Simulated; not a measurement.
We look at the energy of configuration A over configuration B. The value is E(A) − E(B).

Cell A: a slab of composition C64H16 built on C (diamond, Fd-3m) (111), with 36 atoms on that crystal's sites, 80 atoms, hexagonal cell of 5.03 Å (21.9 Å²), symmetry P-6m2, 19.9 Å thick under 16 Å of vacuum, in-plane vectors held at the crystal's; planes from bottom to top: H4 | C4 × 8 | H4 × 2 | C4 × 8 | H4; foreign atoms: 16 times H bound to 1 C at 1.11 Å; spin state with PBE: run without spin, k-point mesh 5×5×1.
```yaml
crystal:
  lattice:
    - [5.03033, 0.00000, 0.00000]
    - [2.51517, 4.35640, 0.00000]
    - [0.00000, 0.00000, 35.93003]
  atoms:
    - { symbol: C, position: [0.83333, 0.33333, 0.25418] }
    - { symbol: C, position: [0.33333, 0.33333, 0.25418] }
    - { symbol: C, position: [0.83333, 0.83333, 0.25418] }
    - { symbol: C, position: [0.33333, 0.83333, 0.25418] }
    - { symbol: C, position: [0.00000, 0.00000, 0.26775] }
    - { symbol: C, position: [0.50000, 0.00000, 0.26775] }
    - { symbol: C, position: [0.00000, 0.50000, 0.26775] }
    - { symbol: C, position: [0.50000, 0.50000, 0.26775] }
    - { symbol: C, position: [0.00000, 0.00000, 0.31083] }
    - { symbol: C, position: [0.50000, 0.00000, 0.31083] }
    - { symbol: C, position: [0.00000, 0.50000, 0.31083] }
    - { symbol: C, position: [0.50000, 0.50000, 0.31083] }
    - { symbol: C, position: [0.16667, 0.16667, 0.32509] }
    - { symbol: C, position: [0.66667, 0.16667, 0.32509] }
    - { symbol: C, position: [0.16667, 0.66667, 0.32509] }
    - { symbol: C, position: [0.66667, 0.66667, 0.32509] }
    - { symbol: C, position: [0.16667, 0.16667, 0.36799] }
    - { symbol: C, position: [0.66667, 0.16667, 0.36799] }
    - { symbol: C, position: [0.16667, 0.66667, 0.36799] }
    - { symbol: C, position: [0.66667, 0.66667, 0.36799] }
    - { symbol: C, position: [0.83333, 0.33333, 0.38226] }
    - { symbol: C, position: [0.33333, 0.33333, 0.38226] }
    - { symbol: C, position: [0.83333, 0.83333, 0.38226] }
    - { symbol: C, position: [0.33333, 0.83333, 0.38226] }
    - { symbol: C, position: [0.83333, 0.33333, 0.42533] }
    - { symbol: C, position: [0.33333, 0.33333, 0.42533] }
    - { symbol: C, position: [0.83333, 0.83333, 0.42533] }
    - { symbol: C, position: [0.33333, 0.83333, 0.42533] }
    - { symbol: C, position: [0.00000, 0.00000, 0.43889] }
    - { symbol: C, position: [0.50000, 0.00000, 0.43889] }
    - { symbol: C, position: [0.00000, 0.50000, 0.43889] }
    - { symbol: C, position: [0.50000, 0.50000, 0.43889] }
    - { symbol: H, position: [0.83333, 0.33333, 0.22334] }
    - { symbol: H, position: [0.33333, 0.33333, 0.22334] }
    - { symbol: H, position: [0.83333, 0.83333, 0.22334] }
    - { symbol: H, position: [0.33333, 0.83333, 0.22334] }
    - { symbol: H, position: [0.00000, 0.00000, 0.46973] }
    - { symbol: H, position: [0.50000, 0.00000, 0.46973] }
    - { symbol: H, position: [0.00000, 0.50000, 0.46973] }
    - { symbol: H, position: [0.50000, 0.50000, 0.46973] }
    - { symbol: C, position: [0.83333, 0.33333, 0.74582] }
    - { symbol: C, position: [0.33333, 0.33333, 0.74582] }
    - { symbol: C, position: [0.83333, 0.83333, 0.74582] }
    - { symbol: C, position: [0.33333, 0.83333, 0.74582] }
    - { symbol: C, position: [0.00000, 0.00000, 0.73225] }
    - { symbol: C, position: [0.50000, 0.00000, 0.73225] }
    - { symbol: C, position: [0.00000, 0.50000, 0.73225] }
    - { symbol: C, position: [0.50000, 0.50000, 0.73225] }
    - { symbol: C, position: [0.00000, 0.00000, 0.68917] }
    - { symbol: C, position: [0.50000, 0.00000, 0.68917] }
    - { symbol: C, position: [0.00000, 0.50000, 0.68917] }
    - { symbol: C, position: [0.50000, 0.50000, 0.68917] }
    - { symbol: C, position: [0.16667, 0.16667, 0.67491] }
    - { symbol: C, position: [0.66667, 0.16667, 0.67491] }
    - { symbol: C, position: [0.16667, 0.66667, 0.67491] }
    - { symbol: C, position: [0.66667, 0.66667, 0.67491] }
    - { symbol: C, position: [0.16667, 0.16667, 0.63201] }
    - { symbol: C, position: [0.66667, 0.16667, 0.63201] }
    - { symbol: C, position: [0.16667, 0.66667, 0.63201] }
    - { symbol: C, position: [0.66667, 0.66667, 0.63201] }
    - { symbol: C, position: [0.83333, 0.33333, 0.61774] }
    - { symbol: C, position: [0.33333, 0.33333, 0.61774] }
    - { symbol: C, position: [0.83333, 0.83333, 0.61774] }
    - { symbol: C, position: [0.33333, 0.83333, 0.61774] }
    - { symbol: C, position: [0.83333, 0.33333, 0.57467] }
    - { symbol: C, position: [0.33333, 0.33333, 0.57467] }
    - { symbol: C, position: [0.83333, 0.83333, 0.57467] }
    - { symbol: C, position: [0.33333, 0.83333, 0.57467] }
    - { symbol: C, position: [0.00000, 0.00000, 0.56111] }
    - { symbol: C, position: [0.50000, 0.00000, 0.56111] }
    - { symbol: C, position: [0.00000, 0.50000, 0.56111] }
    - { symbol: C, position: [0.50000, 0.50000, 0.56111] }
    - { symbol: H, position: [0.83333, 0.33333, 0.77666] }
    - { symbol: H, position: [0.33333, 0.33333, 0.77666] }
    - { symbol: H, position: [0.83333, 0.83333, 0.77666] }
    - { symbol: H, position: [0.33333, 0.83333, 0.77666] }
    - { symbol: H, position: [0.00000, 0.00000, 0.53027] }
    - { symbol: H, position: [0.50000, 0.00000, 0.53027] }
    - { symbol: H, position: [0.00000, 0.50000, 0.53027] }
    - { symbol: H, position: [0.50000, 0.50000, 0.53027] }
```

Cell B: a slab of composition C64H16 built on C (diamond, Fd-3m) (111), with 36 atoms on that crystal's sites, 80 atoms, hexagonal cell of 5.03 Å (21.9 Å²), symmetry P3m1, 19.6 Å thick under 16 Å of vacuum, in-plane vectors held at the crystal's; planes from bottom to top: H4 | C4 × 8 | H4 × 2 | C4 × 8 | H4; foreign atoms: 16 times H bound to 1 C at 1.11 Å; spin state with PBE: run without spin, k-point mesh 5×5×1.
```xyz
80
Lattice="5.0303 0.0000 0.0000 2.5152 4.3564 0.0000 0.0000 0.0000 35.5312" Properties=species:S:1:pos:R:3 pbc="T T T"
C      5.0303     1.4521     9.0513
C      2.5152     1.4521     9.0513
C      6.2879     3.6303     9.0513
C      3.7728     3.6303     9.0513
C      0.0000     0.0000     9.5384
C      2.5152     0.0000     9.5384
C      1.2576     2.1782     9.5384
C      3.7728     2.1782     9.5384
C      0.0000     0.0000    11.0870
C      2.5152     0.0000    11.0870
C      1.2576     2.1782    11.0870
C      3.7728     2.1782    11.0870
C      1.2576     0.7261    11.5995
C      3.7728     0.7261    11.5995
C      2.5152     2.9043    11.5995
C      5.0303     2.9043    11.5995
C      1.2576     0.7261    13.1406
C      3.7728     0.7261    13.1406
C      2.5152     2.9043    13.1406
C      5.0303     2.9043    13.1406
C      5.0303     1.4521    13.6532
C      2.5152     1.4521    13.6532
C      6.2879     3.6303    13.6532
C      3.7728     3.6303    13.6532
C      5.0303     1.4521    15.2012
C      2.5152     1.4521    15.2012
C      6.2879     3.6303    15.2012
C      3.7728     3.6303    15.2012
C      0.0000     0.0000    15.6883
C      2.5152     0.0000    15.6883
C      1.2576     2.1782    15.6883
C      3.7728     2.1782    15.6883
H      5.0303     1.4521     7.9427
H      2.5152     1.4521     7.9427
H      6.2879     3.6303     7.9427
H      3.7728     3.6303     7.9427
H      0.0000     0.0000    16.7958
H      2.5152     0.0000    16.7958
H      1.2576     2.1782    16.7958
H      3.7728     2.1782    16.7958
C      1.2576     2.1782    26.4799
C      3.7728     2.1782    26.4799
C      0.0000     0.0000    26.4799
C      2.5152     0.0000    26.4799
C      1.2576     0.7261    25.9928
C      3.7728     0.7261    25.9928
C      2.5152     2.9043    25.9928
C      5.0303     2.9043    25.9928
C      1.2576     0.7261    24.4441
C      3.7728     0.7261    24.4441
C      2.5152     2.9043    24.4441
C      5.0303     2.9043    24.4441
C      2.5152     1.4521    23.9316
C      5.0303     1.4521    23.9316
C      3.7728     3.6303    23.9316
C      6.2879     3.6303    23.9316
C      2.5152     1.4521    22.3906
C      5.0303     1.4521    22.3906
C      3.7728     3.6303    22.3906
C      6.2879     3.6303    22.3906
C      1.2576     2.1782    21.8779
C      3.7728     2.1782    21.8779
C      0.0000     0.0000    21.8779
C      2.5152     0.0000    21.8779
C      1.2576     2.1782    20.3300
C      3.7728     2.1782    20.3300
C      0.0000     0.0000    20.3300
C      2.5152     0.0000    20.3300
C      1.2576     0.7261    19.8428
C      3.7728     0.7261    19.8428
C      2.5152     2.9043    19.8428
C      5.0303     2.9043    19.8428
H      1.2576     2.1782    27.5884
H      3.7728     2.1782    27.5884
H      0.0000     0.0000    27.5884
H      2.5152     0.0000    27.5884
H      1.2576     0.7261    18.7353
H      3.7728     0.7261    18.7353
H      2.5152     2.9043    18.7353
H      5.0303     2.9043    18.7353
```

All numbers come from an electronic-structure code, plane waves with PAW, its PAW set soft_1, cutoff 420 eV, 500 eV for r2SCAN. The structures are at rest with PBE+D3(BJ), within the held lattices; other levels are single points on them. HSE06 runs on coarser k-point meshes, mended by the PBE difference between the two meshes. Neutral cells; Fermi-Dirac smearing of at most 0.05 eV in the solids, energies taken to zero width. The lattices are those relaxed with PBE+D3(BJ) or held as stated, so at other levels the solids can be strained, which adds to the spread. Larger cells are relaxed from a start prepared with the learned potential CHGNet, on a coarser mesh till forces fall under 0.03 eV/Å, which some starts already meet. A dispersion term (D3(BJ), or D4 for r2SCAN) was computed beside these levels and is taken off wherever the name lacks it. Static lattices, no vibrational contributions. Cells are local rest points, mostly with their start's symmetry. Values are for these cell sizes. Cell A has symmetry P-6m2 and got no random move, so less symmetric positions, which may lie lower, weren't tried. Cell B has symmetry P3m1 and got no random move, so less symmetric positions, which may lie lower, weren't tried.

**Question.** Estimate the value that HSE06 returns for this input.

**Answer.** -0.02 eV for A less B, too close to call.

**Question.** What do the other levels give, and how wide is the spread?

**Answer.** 
```tsv
Functional	value (eV)	less HSE06
PBE	-0.04	-0.02
PBE+D3(BJ)	0.04	0.06
r2SCAN	0.01	0.03
r2SCAN+D4	0.05	0.07
```

The levels span 0.09 eV, from PBE (-0.04) to r2SCAN+D4 (0.05).
